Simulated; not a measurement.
**Input and output of a self-consistent single point for Hf (P6_3/mmc, 4 atoms in the cell) (unnamed code)**

Computed with PBE, PAW files (plane waves; the unnamed code).

Input:

Unnamed-code input:
```yaml
# Hf
crystal:
  lattice:
    - [3.109290, 0.000000, 0.000000]
    - [-1.554645, 2.692724, 0.000000]
    - [0.000000, 0.000000, 10.004163]
  atoms:
    - { symbol: Hf, position: [0.000000, 0.000000, 0.000000] }
    - { symbol: Hf, position: [0.000000, 0.000000, 0.500000] }
    - { symbol: Hf, position: [0.333333, 0.666667, 0.250000] }
    - { symbol: Hf, position: [0.666667, 0.333333, 0.750000] }
basis:
  ecutwfc: 30.9 Ry
kpoints:
  mp_grid:
    grid: [12, 12, 4]
hamiltonian:
  xc: pbe
  pseudopotentials:
    paw: { folder: ./paw }
    kind: paw
scf:
  occupations:
    method: cold
    width: 0.01 Ry
output:
  forces: true
  eigenvalues: true
  stress: true
```

The program printed (abridged):

```
WARN the atoms were moved onto the symmetric positions of the space group found under crystal.symmetry.tolerance 1.0e-5 (fractional …
WARN dft: RAYON_NUM_THREADS=1 ignored (pool sized by the plan → 1); use --threads N
Pseudopotentials: kind: paw
Pseudopotential: Hf, paw, valence charge 26
Crystal: 4 atoms, lattice volume = 83.759 Å³
Basis set: ecut = 420.4159175005146 eV, 1641 PW (Γ), exchange–correlation on 48×48×144 points (8 copies of the dense FFT grid, shifted against one another)
Bands: 63, of which v1, the nominal top of the filled ones, is band 52 counted from 1 (51 counted from 0)
Symmetry: 24 space group operations
Space group: P63/mmc (ITA 194), of the structure as read, at distance tolerance 4.4e-5 Å
k-points: 57 of 576
Initial density: superposition of atomic densities (chi_scale 0.1, normalization cell)
Initial wavefunctions: pseudopotential atomic-orbital guess
Eigensolver: davidson
Functional: x = pbe(κ = 0.804, μ = 0.2195149727645171), c = pbe(β = 0.06672455060314922)
SCF iter   1: F=—  HF=-62888.810498 eV  |F-HF|=—  |Δ(HF+E_count)|=         —  Δρ=3.49e-2  dr2=1.18e0  ethr=3.10e-3  ⟨swp⟩=5.2  Hψ=10739  notcnv=0  defer=1
all-band conjugate gradients solve this SCF's bands
preconditioner: auto → Kerker (q_TF=auto, 2.829 Å⁻¹)
SCF iter   2: F=—  HF=-62888.574054 eV  |F-HF|=—  |Δ(HF+E_count)|=   2.36e-1  S|Δr|=    0.00e0  Δρ=2.17e-2  dr2=4.46e-1  ethr=1.14e-3  ⟨swp⟩=3.1  Hψ=7044  notcnv=0  defer=215
SCF iter   3: F=—  HF=-62888.507533 eV  |F-HF|=—  |Δ(HF+E_count)|=   6.65e-2  S|Δr|=    0.00e0  Δρ=9.56e-3  dr2=8.99e-2  ethr=4.29e-4  ⟨swp⟩=2.0  Hψ=5391  notcnv=0  defer=215
SCF iter   4: F=—  HF=-62888.425052 eV  |F-HF|=—  |Δ(HF+E_count)|=   8.25e-2  S|Δr|=    0.00e0  Δρ=3.21e-3  dr2=4.00e-3  ethr=8.65e-5  ⟨swp⟩=2.0  Hψ=6754  notcnv=0  defer=215
SCF iter   5: F=—  HF=-62888.427478 eV  |F-HF|=—  |Δ(HF+E_count)|=   2.43e-3  S|Δr|=    0.00e0  Δρ=6.19e-4  dr2=2.63e-4  ethr=3.85e-6  ⟨swp⟩=2.1  Hψ=4595  notcnv=0  defer=215
SCF iter   6: F=—  HF=-62888.427677 eV  |F-HF|=—  |Δ(HF+E_count)|=   1.99e-4  S|Δr|=    0.00e0  Δρ=1.44e-4  dr2=1.12e-5  ethr=2.53e-7  ⟨swp⟩=2.1  Hψ=6346  notcnv=0  defer=215
SCF iter   7: F=—  HF=-62888.427671 eV  |F-HF|=—  |Δ(HF+E_count)|=   5.33e-6  S|Δr|=    0.00e0  Δρ=1.06e-4  dr2=1.43e-5  ethr=1.08e-8  ⟨swp⟩=3.3  Hψ=8085  notcnv=0  defer=215
SCF iter   8: F=—  HF=-62888.427662 eV  |F-HF|=—  |Δ(HF+E_count)|=   9.94e-6  S|Δr|=    0.00e0  Δρ=3.90e-5  dr2=7.39e-7  ethr=1.08e-8  ⟨swp⟩=2.1  Hψ=6291  notcnv=0  defer=215
SCF iter   9: F=-62888.427662 eV  HF=-62888.427662 eV  |F-HF|=1.19e-8  |Δ(HF+E_count)|=   4.24e-8  S|Δr|=    0.00e0  Δρ=7.13e-6  dr2=3.88e-8  ethr=9.62e-11  ⟨swp⟩=11.7  Hψ=19842  notcnv=0
SCF 1 converged in 9 iterations: F = -62888.427662 eV  dr2 = 3.88e-8
SCF converged after 9 iterations
Stability not checked (fill_not_monotonic)
Free energy (F): -62888.427662 eV
Harris-Foulkes:  -62888.427662 eV  (|F-HF|=1.19e-8)
Internal energy: -62888.424002 eV  (E = F + TS)
E sigma→0 (E₀):  -62888.426442 eV
Entropy (-TS):   -0.003659 eV (-0.915 meV/atom)
Fermi energy:    19.411596 eV
--- Per-component energies (eV) ---
  E_band       = 118.813939
  E_kinetic    = 1647.438581
  E_local      = -24520.258363  (includes V_loc(G=0)·N_el)
  E_nonlocal   = 231.262979
  E_hartree    = 12010.572500
  E_xc         = -1070.636185
  E_vxc        = -1024.927714  (∫ρ·V_xc dr)
  E_paw        = -30787.273226  (= ΣΔE_a)
  E_vpaw       = -235.858559  (= ΣTr[D̂ρ^β])
  E_aug_tail   = 0.000334  (compensation charges beyond the density's cutoff)
  E_ewald      = -20399.530622
  E_smearing   = -0.003659  (= −TS)
  E_closure    = 0.000000  (closes the sum)
  Σ components = -62888.427662   (vs F -62888.427662, Δ=0.00e0)
--- Forces (eV/Å), atoms counted from 1 ---
  atom   1  Hf     0.00000000    -0.00000000     0.00000000
   [... zero for the other atoms too ...]
  max |Σ_I F_I| component: 3.70e-17 eV/Å
--- Stress (GPa, compression-positive) ---
        9.866665       0.000000       0.000000
        0.000000       9.866665       0.000000
        0.000000       0.000000       8.867639
  P = ⅓ Tr σ = 9.5337 GPa (95.337 kbar)
  The stress holds the Pulay correction. Without it, at fixed plane waves, as pw.x and ABINIT print it: P = 9.4790 GPa
--- Band table (eV; the first three rows and the last of 57) ---
  k-point 0: bands = ["-42.2617", "-42.2276", "-42.2031", "-42.1687", "-11.4789", "-10.9894", "-10.9646", "-10.5862", "-10.5862", "-10.5365", "-10.5365", "-10.4828", "-10.4828", "-10.4335", "-10.4322", "-10.4322", "7.8081", "7.8182", "7.8185", [...]
  k-point 1: bands = ["-42.2584", "-42.2364", "-42.1943", "-42.1720", "-11.4420", "-11.1739", "-10.7741", "-10.5811", "-10.5811", "-10.5481", "-10.5481", "-10.4766", "-10.4711", "-10.4711", "-10.4374", "-10.4374", "7.8090", "7.8144", "7.8239", [...]
  k-point 2: bands = ["-42.2493", "-42.2493", "-42.1813", "-42.1813", "-11.3358", "-11.3358", "-10.5975", "-10.5975", "-10.5671", "-10.5671", "-10.5671", "-10.5671", "-10.4518", "-10.4518", "-10.4518", "-10.4518", "7.8112", "7.8112", "7.8322", [...]
  k-point 56: bands = ["-42.1684", "-42.1684", "-42.1442", "-42.1442", "-11.2051", "-11.2051", "-11.1936", "-11.1936", "-11.0041", "-11.0041", "-11.0009", "-11.0009", "-10.7161", "-10.7161", "-10.6678", "-10.6678", "7.8345", "7.8345", "7.8393", [...]
```

The run converged in 9 iterations.

The starting cell was generated: these elements placed on a structure prototype, without a prior relaxation; it need not be a known phase or ordering of this composition. Its lattice was rescaled by a random factor within 2.5 % of one. Spin-orbit coupling is off. With a pressure of about 10 GPa the cell is away from its equilibrium volume at this level. The unnamed code's pressure includes its estimate of the finite-basis (Pulay) stress.
